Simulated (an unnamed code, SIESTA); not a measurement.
Code comparison for Cu₃Rh (P6_3/mmc, 8 atoms in the cell)

Self-consistent single point.

```
Cu3Rh
1.0
    5.26481     0.00000     0.00000
   -2.63240     4.55946     0.00000
    0.00000     0.00000     4.25455
Cu Rh
6 2
Direct
  0.32784   0.16392   0.75000
  0.67216   0.83608   0.25000
  0.16392   0.32784   0.25000
  0.83608   0.67216   0.75000
  0.83608   0.16392   0.75000
  0.16392   0.83608   0.25000
  0.66667   0.33333   0.25000
  0.33333   0.66667   0.75000
```

Shared settings, as the unnamed code writes them: kpoints.mp_grid.grid = 5 5 5; magnetization.spin_orbit = true; scf.occupations.method = gaussian; scf.occupations.width = 0.05 eV. Potentials and cutoffs stand in the table.

```
code                                                                                                                                                               model  pressure (GPa)  largest force (eV/Å)       cutoff
------  ----------------------------------------------------------------------------------------------------------------------------------------------------------------  --------------  --------------------  -----------
unnamed                                                                                                         PBEsol with spin-orbit coupling, PAW files made with PBE          -10.45                 0.107      default
SIESTA  GGA PBEsol with spin-orbit coupling, numerical atomic orbitals TZP, PseudoDojo PBEsol fully relativistic norm-conserving potentials (rewritten from UPF to PSML)               –                 0.082  grid 300 Ry
```

A dash marks a value that a program does not give, or that is left out as unsure.

The spread over the programs that give each value: largest force within 0.025 eV/Å.

SIESTA uses small atom-centred bases, whose incompleteness enters pressures, forces and empty levels differently from a plane-wave cutoff.

The starting cell comes from a database of computed structures (which also holds hypothetical and non-ambient phases and stackings), without a prior relaxation at this level. Its lattice was rescaled by a random factor within 2.5 % of one.

Left out of this page: Elk (unsound by tests on forces, stress, charge or solver warnings); FLEUR (with a known weakness of the program).

Keys are those of the unnamed code.
